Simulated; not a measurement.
**Response to strain in Cd**

The reference is Cd in the hcp (Mg type) structure (space group P6_3/mmc, No. 194; a = 3.029 Å, c = 5.759 Å; relaxed with 0.1 eV smearing). Axes: x lies along a and z along c of the hexagonal cell.

Strains are applied to the cell and any free atomic positions relax.

All numbers come from PBE, PAW, 420 eV (no SOC).

```csv
case,largest internal atomic displacement,volume per atom
base,–,22.89 Å³
uniaxial strain ε_xx = −3.00 %,0.035 Å,22.20 Å³
uniaxial strain ε_xx = −2.50 %,0.028 Å,22.31 Å³
uniaxial strain ε_xx = −2.00 %,?,22.43 Å³
uniaxial strain ε_xx = +1.00 %,0.013 Å,23.11 Å³
uniaxial strain ε_xx = +1.50 %,0.020 Å,23.23 Å³
uniaxial strain ε_xx = +2.00 %,0.027 Å,23.34 Å³
uniaxial strain ε_xx = +2.50 %,0.034 Å,23.46 Å³
uniaxial strain ε_xx = +3.00 %,0.042 Å,23.57 Å³
```

Q: Some entries are withheld; estimate them.

A: 
- uniaxial strain ε_xx = −2.00 %, largest internal atomic displacement: 0.023 Å

Whether these cells are dynamically stable was not tested.
